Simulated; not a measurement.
**Worked energetics: Si(100)-2x1:H with two OH**

Si(100)-2x1:H with two OH, 5 layers, surface cell 7.7 x 15.3 Å, 2x1x1 k points. All values below come from PBE-D3(BJ) (plane waves to 420 eV, PAW). The slab states were run without spin polarisation. No spin-orbit coupling. Saddle heights at 0 K without zero-point terms (NEB or saddle search) between ends relaxed from single starting guesses; cell and mesh not converged. The saddle order is not shown.

Elementary step: H2O attacks the fragment of SnMe4 (once exchanged) and alkane forms, starting from the surface left by an earlier step (SnMe4 exchanges a ligand with a surface O-H group and alkane forms), after CH4 has left.

Total energies of the cell in eV (only differences have meaning):

```json
[
 {"state": "start", "energy (eV)": "-34460.842"},
 {"state": "top of the barrier", "energy (eV)": "-34459.342"},
 {"state": "end", "energy (eV)": "-34461.200"}
]
```

### Question
Work out the barrier, the reaction energy, the back barrier, the rate at 373 K and the temperature at which it reaches one per second, for an assumed prefactor of 1e13 per second.

### Answer
Barrier = -34459.342 - (-34460.842) = 1.50 eV. Reaction energy = -34461.200 - (-34460.842) = -0.36 eV. Back barrier = -34459.342 - (-34461.200) = 1.86 eV.
With an assumed prefactor of 1e13 per second, the rate at 373 K (kT = 0.0321 eV) is 1e13 x exp(-1.50 / 0.0321) = about 10^-7.3 per second, and it reaches one per second at T = 1.50 / (8.617e-5 x ln 1e13) = about 580 K. This rate is for a molecule that stays adsorbed, which desorption can pre-empt. A hydrogen atom moves in this step, so zero-point energy and tunnelling, left out here, usually make it faster, above all at low temperature.

Here SnMe4 is tetramethyltin.
